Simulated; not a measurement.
A 65-atom cell of Al interstitial in Al3Ti (I4/mmm), charge 0, off equilibrium (a step of a relaxation). The numbers are results of PBE, PAW (plane waves to 420 eV), not measurements. 3×3×4 shifted k-points, no spin polarisation. The relaxation began from host sites. No random moves were made, so the site's symmetry is held. Other starts of this defect can end lower.

```
65
Lattice="7.692 7.692 0.000 -7.692 7.692 0.000 0.000 0.000 8.621" Properties=species:S:1:pos:R:3 pbc="T T T"
Ti     0.000     0.000     0.000
Ti    -1.923     1.923     4.311
Ti     1.923     1.923     4.311
Ti     0.000     3.846     0.000
Al     0.000     0.000     4.311
Al    -1.923     1.923     0.000
Al     0.000     1.923     2.155
Al     0.000     1.923     6.466
Al    -1.923     3.846     2.155
Al    -1.923     3.846     6.466
Al     1.923     1.923     0.000
Al     0.000     3.846     4.311
Al     1.923     3.846     2.155
Al     1.923     3.846     6.466
Al     0.000     5.769     2.155
Al     0.000     5.769     6.466
Ti    -3.846     3.846     0.000
Ti    -5.769     5.769     4.311
Ti    -1.923     5.769     4.311
Ti    -3.846     7.692     0.000
Al    -3.846     3.846     4.311
Al    -5.769     5.769     0.000
Al    -3.846     5.769     2.155
Al    -3.846     5.769     6.466
Al    -5.769     7.692     2.155
Al    -5.769     7.692     6.466
Al    -1.923     5.769     0.000
Al    -3.846     7.692     4.311
Al    -1.923     7.692     2.155
Al    -1.923     7.692     6.466
Al    -3.846     9.614     2.155
Al    -3.846     9.614     6.466
Ti     3.846     3.846     0.000
Ti     1.923     5.769     4.311
Ti     5.769     5.769     4.311
Ti     3.846     7.692     0.000
Al     3.846     3.846     4.311
Al     1.923     5.769     0.000
Al     3.846     5.769     2.155
Al     3.846     5.769     6.466
Al     1.923     7.692     2.155
Al     1.923     7.692     6.466
Al     5.769     5.769     0.000
Al     3.846     7.692     4.311
Al     5.769     7.692     2.155
Al     5.769     7.692     6.466
Al     3.846     9.614     2.155
Al     3.846     9.614     6.466
Ti     0.000     7.692     0.000
Ti    -1.923     9.614     4.311
Ti     1.923     9.614     4.311
Ti     0.000    11.537     0.000
Al     0.000     7.692     4.311
Al    -1.923     9.614     0.000
Al     0.000     9.614     2.155
Al     0.000     9.614     6.466
Al    -1.923    11.537     2.155
Al    -1.923    11.537     6.466
Al     1.923     9.614     0.000
Al     0.000    11.537     4.311
Al     1.923    11.537     2.155
Al     1.923    11.537     6.466
Al     0.000    13.460     2.155
Al     0.000    13.460     6.466
Al     0.000     0.000     6.246
```

Problem. Which atoms (counted from 1) feel the largest forces, and how much energy is released by the end of this relaxation?

Solution. 
```json
[
 {"atom": "Al5", "Fx": "0.00", "Fy": "0.00", "Fz": "-10.17", "size (eV/Å)": "10.17"},
 {"atom": "Al8", "Fx": "0.00", "Fy": "9.37", "Fz": "1.28", "size (eV/Å)": "9.46"},
 {"atom": "Al26", "Fx": "9.37", "Fy": "0.00", "Fz": "1.28", "size (eV/Å)": "9.46"},
 {"atom": "Al46", "Fx": "-9.37", "Fy": "0.00", "Fz": "1.28", "size (eV/Å)": "9.46"},
 {"atom": "Al64", "Fx": "0.00", "Fy": "-9.37", "Fz": "1.28", "size (eV/Å)": "9.46"},
 {"atom": "Al65", "Fx": "0.00", "Fy": "0.00", "Fz": "2.76", "size (eV/Å)": "2.76"}
]
```
Relaxation lowers the energy by 10.22 eV.
